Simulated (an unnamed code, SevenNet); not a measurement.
## How the volume per atom of α-quartz-type GeO₂ (metastable phase) moves with the method

No measured value is used here.

```tsv
level (code)	value (Å³/atom)
SevenNet-0 (SevenNet)	14.32
LDA (unnamed code)	12.92
PBE (unnamed code)	14.40
PBE-D3(BJ) (unnamed code)	13.72
rVV10 (unnamed code)	13.74
r²SCAN-D4 (unnamed code)	13.32
```

Cutoffs differ between the levels. The unnamed code's density-functional and Hartree–Fock values are scalar-relativistic unless marked +SOC, with PAW data made under PBE.

Machine-learned potentials (SevenNet-0) are trained on DFT data, which may include these solids.

The unnamed code is an electronic-structure program.
